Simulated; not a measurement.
**cubic SrTiO3 (0 0 1) on zinc-blende GaP (0 0 1) (film strained to the substrate, faces as cut)**

A periodic stack without vacuum, cubic SrTiO3 (0 0 1) on zinc-blende GaP (0 0 1) (film strained to the substrate, faces as cut): substrate slab Ga6P5, film Sr3Ti3O9, surface cells [[1, 0], [1, 1]] and [[0, 1], [-1, 0]], film strained by -1.1 and -1.1 %, faces Ga/Ga and OTi/OSr as cut (like faces can put a slab off its formula).

The start was prepared with a machine-learned potential, and the result is one local minimum, with the in-plane cell held and forces under 0.04 eV/Å; the film can end far from its bulk form.

The numbers are results of PBE (plane waves to 420 eV, PAW), not measurements. Spin–orbit coupling is left out; PBE gaps are too small against experiment. Its k-point mesh 6×6×1, Fermi–Dirac width 0.05 eV.

The interface area comes out as 15.2 Å². The period comes out as 29.17 Å and the gaps between the outermost planes at the two interfaces is 1.90 and 3.19 Å. The Ga–Ti contacts across the interfaces within 1.22 times the sum of covalent radii is 2, mean 3.05 Å. The Ga–Sr contacts across the interfaces within 1.22 times the sum of covalent radii is 1, mean 3.35 Å and the Ga–O contacts across the interfaces within 1.22 times the sum of covalent radii is 1, mean 1.92 Å. The two interfaces is unlike, so that offsets are their mean, the spin-polarised check at this geometry comes out as falls back to no moment and the slope of the mean potential energy in the substrate is -7.8 MV/cm × e.

```
CELL_PARAMETERS angstrom
      3.89327    -0.00055    -0.09012
     -0.00074     3.89380    -0.05812
     -1.31864    -2.05576    29.24371
ATOMIC_POSITIONS crystal
  Ga 0.13956 0.99777 0.15327
  Ga 0.58996 0.28606 0.05858
  Ga 0.23651 0.12265 0.34182
  Ga 0.68826 0.56112 0.24750
  Ga 0.23911 0.24939 0.52689
  Ga 0.79469 0.68378 0.43626
  P  0.11428 0.46861 0.10578
  P  0.21246 0.59275 0.29535
  P  0.66384 0.03119 0.20101
  P  0.31672 0.72085 0.48491
  P  0.76062 0.15397 0.38975
  Sr 0.38033 0.78405 0.67585
  Ti 0.84335 0.22396 0.60661
  O  0.34536 0.25838 0.59188
  O  0.85356 0.76260 0.60550
  O  0.87775 0.29939 0.66956
  Sr 0.45380 0.87849 0.81401
  Ti 0.91752 0.33289 0.74516
  O  0.41288 0.33457 0.73827
  O  0.91325 0.83600 0.73955
  O  0.94894 0.37918 0.80813
  Sr 0.52588 0.95738 0.94924
  Ti 0.99134 0.42326 0.88485
  O  0.48620 0.42197 0.87845
  O  0.98567 0.92331 0.87867
  O  0.02051 0.47231 0.94721
```
